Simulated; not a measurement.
# Response to strain in BaTe

Start from BaTe in the rock salt structure (space group Fm-3m, No. 225).

```
BaTe
1.0
    0.00000     3.53221     3.53221
    3.53221     0.00000     3.53221
    3.53221     3.53221     0.00000
Ba Te
1 1
Direct
  0.00000   0.00000   0.00000
  0.50000   0.50000   0.50000
```

Cartesian axes are those of the cell as printed.

Strains are applied to the cell and any free atomic positions relax; under biaxial strain the out-of-plane vector relaxes too.

The values are results of PBE, no SOC, not measurements.

```json
[
 {"biaxial strain, plane normal [111], relaxed out of plane (%)": "0", "out-of-plane strain (%)": "0.00"},
 {"biaxial strain, plane normal [111], relaxed out of plane (%)": "0.42", "out-of-plane strain (%)": "-0.41"},
 {"biaxial strain, plane normal [111], relaxed out of plane (%)": "0.83", "out-of-plane strain (%)": "-0.80"},
 {"biaxial strain, plane normal [111], relaxed out of plane (%)": "1.25", "out-of-plane strain (%)": "-1.22"},
 {"biaxial strain, plane normal [111], relaxed out of plane (%)": "1.67", "out-of-plane strain (%)": "-1.63"},
 {"biaxial strain, plane normal [111], relaxed out of plane (%)": "2.08", "out-of-plane strain (%)": "?"},
 {"biaxial strain, plane normal [111], relaxed out of plane (%)": "2.5", "out-of-plane strain (%)": "-2.46"}
]
```

**Question.** Fit ε⊥ = −νε + γε² (strains in %) to the rows shown and predict the withheld row.

**Answer.** Least squares on the printed values gives ν = 0.96 (the biaxial Poisson response) and γ = -0.008 (largest residual 0.00 %); this predicts -2.04 %, and the run gives -2.04 %, in agreement.

No phonon test of stability was made.
